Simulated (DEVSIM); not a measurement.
System: Cr/ZrO2/p-Ge capacitor, at 300 K.

```csv
layer (left to right),material,thickness (nm),Na (cm⁻³)
1,ZrO2,3.00,-
2,Ge,500,1.4e18
```

Metal gate on the left, work function 4.5 eV. Fixed charge at the semiconductor interface -7e11 cm⁻² (in units of +e); no interface traps.

The device is made up for the run: typed textbook-type constants, with dimensions and the other settings drawn at random. Values at 300 K.

| parameter | ZrO2 | Ge |
|---|---|---|
| gap (eV) | 5.7 | 0.664 |
| affinity (eV) | 2.6 | 4 |
| permittivity | 25 | 16 |
| Nc (cm⁻³) | - | 1.04e19 |
| Nv (cm⁻³) | - | 6e18 |

DEVSIM, 1D Poisson equation in equilibrium, Boltzmann statistics, complete ionisation; no quantum confinement or tunnelling. Metal contacts follow the ideal Schottky-Mott rule: no Fermi-level pinning, no interface dipoles.

Tabulate band edges, carrier densities and field at 0.3 V on the gate.

Energies count from the Fermi level of the right contact; mesh points crowd at the junctions.

```csv
x (μm),Ec (eV),Ev (eV),n (cm⁻³),p (cm⁻³),field (V/cm)
0.000,1.600,-4.100,< 1e2,< 1e2,260000
0.0007188,1.618,-4.082,< 1e2,< 1e2,260000
0.001500,1.638,-4.062,< 1e2,< 1e2,260000
0.002305,1.659,-4.041,< 1e2,< 1e2,260000
0.003214,0.284,-0.380,1.8e14,2.4e12,320000
0.004283,0.317,-0.347,5.0e13,8.8e12,300000
0.006180,0.371,-0.293,6.2e12,7.1e13,270000
0.01096,0.482,-0.182,8.4e10,5.2e15,190000
0.01803,0.580,-0.084,1.8e9,2.4e17,88000
0.03059,0.624,-0.040,3.5e8,1.3e18,6700
0.05286,0.626,-0.038,3.1e8,1.4e18,29
0.1090,0.626,-0.038,3.1e8,1.4e18,≈ 0
0.1921,0.626,-0.038,3.1e8,1.4e18,≈ 0
0.3124,0.626,-0.038,3.1e8,1.4e18,≈ 0
0.4159,0.626,-0.038,3.1e8,1.4e18,≈ 0
0.4544,0.626,-0.038,3.1e8,1.4e18,≈ 0
0.4752,0.626,-0.038,3.1e8,1.4e18,≈ 0
0.4878,0.626,-0.038,3.1e8,1.4e18,≈ 0
0.4966,0.626,-0.038,3.1e8,1.4e18,≈ 0
0.4999,0.626,-0.038,3.1e8,1.4e18,≈ 0
0.5018,0.626,-0.038,3.1e8,1.4e18,≈ 0
0.5030,0.626,-0.038,3.1e8,1.4e18,≈ 0
```
